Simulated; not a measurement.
Model: beta-cristobalite SiO2(111) with single silanols, 2x2 cell, lowest Si atoms H-capped and held; cell 10.3 x 10.3 Å at 60°; in-plane lattice constant set by hand; about 7 Å thick over the host's atoms, 24 atoms held. Calculation: PBE-D3(BJ) (plane waves to 420 eV, PAW). Sampling: 1x1x1 k points. The slab states were run without spin polarisation. No Hubbard U. A thicker slab, a larger cell or a denser mesh can move such energies by a tenth of an eV or more. No zero-point or entropy terms are included. Each state was relaxed from one prepared geometry.

End state of this step: DMZ exchanges a ligand with a surface O-H group and alkane forms. Atoms near the product:

```
atom     x (Å)   y (Å)   z (Å)
------  ------  ------  ------
O(17)   11.708   0.727   7.497
O(18)    9.144   1.156   7.138
O(48)    9.965  -0.451   9.153
H(49)    9.965   0.247   9.825
O(50)    7.736   4.235   9.204
H(51)   10.314   2.748  12.107
O(52)   12.794   4.133   9.197
H(53)   13.214   4.821   9.733
Zn(a0)   9.007   5.064  10.171
C(a1)   10.386   2.103  11.225
H(a2)   11.148   2.497  10.543
H(a3)   10.667   1.096  11.558
H(a4)    9.408   2.084  10.724
C(a5)   10.299   5.883  11.302
H(a6)    9.859   6.174  12.265
H(a7)   11.125   5.185  11.483
H(a8)   10.678   6.779  10.794
```

### Question
What energy does it take to move CH4 into the gas, one a cell, with the surface relaxed behind it, and what are its closest contacts before it leaves?

### Answer
0.20 eV. Its closest contacts to the rest of the cell: H(a3)...H(49) 2.05 Å, H(a4)...H(49) 2.12 Å, C(a1)...H(49) 2.36 Å.

Here DMZ is dimethylzinc. The cristobalite slab is an idealised model of a hydroxylated silica surface, not a relaxed bulk phase.
